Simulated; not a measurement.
**What uniaxial strain ε_zz = −1.00 % does to InAs**

Start from InAs in the zinc blende structure (space group F-43m, No. 216; a = 6.026 Å). Axes: x, y, z lie along the cube axes.

Modification: uniaxial strain ε_zz = −1.00 %, all other strain components held at zero; the atoms relax in the strained cell.

The values are results of an electronic-structure code, LDA, PAW, cutoff 420 eV, no spin-orbit coupling, not measurements. Γ-centred 10×10×10 mesh, Fermi–Dirac width 0.05 eV.

The volume per atom decreases by 0.27 Å³ to 27.08 Å³ and the energy goes up by 0.7 meV/atom. The band gap, zero without strain, stays under 0.05 eV and the order of the lowest empty levels (the lowest conduction-band minima on the path, energy above the VBM, named in the base's zone) amounts to Γ 0.05 eV; L along [1-11] 0.84 eV; X along [001] 1.38 eV; X along [100] 1.43 eV. The stress (xx, yy, zz, yz, xz, xy; compression positive) is (0.5, 0.5, 0.9, 0.0, 0.0, 0.0) GPa (rough).

Without a gap, meshes like the base's 10×10×10 leave anisotropic stresses uncertain by several tenths of a GPa, and small strain energies with them. Stability against distortions was not tested. The final runs are not spin-polarised. Gaps under 0.05 eV, about the width of the smearing, are given as zero. The missing gap of InAs is the functional's error, not a property of the material: LDA puts the s-like conduction state at Γ below the p-like valence top. The Γ level at 0.05 eV is therefore a p-like state split off by the strain, not the usual conduction valley, and the heights of L and X above the VBM don't compare with a true Γ valley.
